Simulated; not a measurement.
Cell and atoms of amorphous Si24O49Li2:

```xyz
75
Lattice="10.4845 0.1283 -0.0152 0.1283 10.0528 0.0276 -0.0152 0.0276 10.6874" Properties=species:S:1:pos:R:3 pbc="T T T"
Si     7.9858     7.4480     4.5752
Si     2.6630     2.7206     5.6674
Si     7.5254     2.8477     3.9915
Si     4.9173     6.5529     4.8239
Si     9.5905     5.1923     3.4887
Si     4.3070     0.4787     6.8694
Si     0.7420     9.9829     9.5392
Si     6.5541     5.0009     9.7806
Si     1.6391     4.8836     7.5670
Si     2.6851     6.3446     1.1104
Si     1.4452     8.0439     0.0589
Si     7.1768     0.1770     5.4562
Si     0.9031     2.8742     9.7924
Si     4.4268     5.9015     7.9064
Si     5.5878     0.2170     9.8605
Si     8.4029     2.9103     9.6850
Si     2.7591     8.7953     4.9605
Si     6.1691     2.6081     1.0916
Si     8.2366     0.4152     8.2955
Si     0.2901     6.7526     5.6495
Si     5.1665     7.3689    10.2270
Si     4.8344     3.7720     3.6442
Si     1.1837     1.2525     3.6748
Si     1.3862     3.8751     1.8781
O      3.3093     9.4444     6.3661
O      4.4367     6.0654     6.3017
O      0.3333     9.2565     0.3750
O      7.2825     9.9629     9.4330
O      3.5620     1.9329     6.7788
O      2.2657     7.9424     1.5308
O      9.2085     7.3960     5.6918
O      5.5959     4.8944     8.4430
O      8.0444     9.8381     6.8770
O      4.7572     0.3511     8.4352
O      5.5810     0.3487     5.8220
O     10.3312     0.8132     3.0037
O      9.8989     9.9785     8.6392
O      1.3756     7.9187     5.2332
O      8.0462     4.4684     9.3703
O      2.3373     9.9261     3.8119
O     10.3592     4.6357     2.1374
O      5.2403     8.9090    10.6862
O      5.3305     1.3727     0.2611
O      3.6142     3.0545     4.4189
O      7.2995     2.3361     2.4558
O      7.8417     1.5547     4.9221
O      4.6578     5.4157     3.6882
O      9.8915     2.7661    10.3320
O      6.1873     3.5602     4.5510
O      0.6911     6.1325     7.1071
O      6.0029     4.0764     0.2989
O      1.4566     6.4353    10.5998
O      8.2708     2.0548     8.2886
O      4.1761     6.4594     0.5099
O      2.1092     4.1211     6.2314
O      0.8306     3.8264     8.4980
O      8.5895     6.5247     3.3114
O      6.5992     6.5740    10.2631
O      3.9744     7.8371     4.3903
O      1.8649     8.7773     9.3180
O      8.7660     3.9198     4.0867
O      6.5267     6.8382     4.9742
O      0.2985     5.5685     4.5085
O      7.6463     9.0498     4.3753
O      4.9358     3.0471     2.2088
O      2.4201     5.1447     2.1520
O      7.6145     2.1791     0.1878
O      1.6664     2.5205     2.7044
O      2.9658     5.3520     8.3672
O      4.6320     7.3322     8.6752
O      1.7332     3.5212     0.3183
O      1.4070     1.3421     9.4536
O      1.3464     1.8559     5.1963
Li     0.8592     9.1932     2.4370
Li     8.9581     1.4910     1.7857
```

All values below come from PBE, scalar-relativistic without spin-orbit coupling (plane waves to 420 eV, PAW).

Preparation: random packing, a CHGNet melt and quench, and a DFT relaxation. O atoms were pushed apart under 1.9 Å during the dynamics, to hinder bonds among them. The hot cell started wider than the set density and was brought back towards it in steps. It is the lowest in DFT energy of 2 quenches. It is a model cell: composition and starting density were chosen by hand, and all elements were melted together. No dispersion term was used. Its density started from a set value of 2.20 and ended at 2.17 g/cm³. The quench (nominally 480 K/ps over its main leg) was far faster than any real one, so the model tends to hold more defects than a real film. One small periodic cell is one sample of the glass; other quenches scatter about these values. Volume and shape were free in the relaxation. Cycles of charging lowered its energy after that relaxation.

Neighbours within Si-Si 2.60 Å, Si-O 1.94 Å, Si-Li 2.65 Å, O-O 1.58 Å, O-Li 2.33 Å, Li-Li 2.86 Å count as bonded. Two cations that share two anions don't count as bonded, nor two that share one unless they lie closer than Si-Si 2.38 Å, Si-Li 2.58 Å, Li-Li 2.78 Å.

Problem. Give the coordination numbers, mean bond lengths and angles.

Solution. 
The mean coordination of Si by anions is 4.04 (23 with 4, 1 with 5) and the mean coordination of O is 2.12 (43 with 2, 6 with 3). The mean coordination of Li by anions comes out as 3.50 (1 with 3, 1 with 4). The mean Si-O bond is 1.645 Å (spread 0.033 Å, 97 counted). The mean O-Li bond is 2.054 Å (spread 0.108 Å, 7 counted). The bond angle at Si is mean 109.3°, spread 9.2° and the bond angle at O comes out as mean 129.0°, spread 20.6°. The bond angle at Li is mean 112.3°, spread 36.4°.

Problem. Which atoms depart from the most common coordination of their element?

Solution. Si18 has 5 (O51 1.68 Å, O43 1.71 Å, O65 1.72 Å, O67 1.76 Å, O45 1.79 Å); O27 has 3 (Si11 1.68 Å, Si7 1.73 Å, Li74 2.13 Å); O30 has 3 (Si11 1.69 Å, Si10 1.70 Å, Li74 2.09 Å); O36 has 3 (Si23 1.59 Å, Li74 1.88 Å, Li75 1.96 Å); O40 has 3 (Si17 1.67 Å, Si23 1.72 Å, Li74 2.15 Å); O45 has 3 (Si3 1.63 Å, Si18 1.79 Å, Li75 1.98 Å); O67 has 3 (Si16 1.60 Å, Si18 1.76 Å, Li75 2.20 Å). Li has no most common coordination here: Li74 has 4 and Li75 has 3 (O36 1.96 Å, O45 1.98 Å, O67 2.20 Å).

Problem. List the pairs of like atoms that count as bonded by the rules above.

Solution. There are none by these rules.
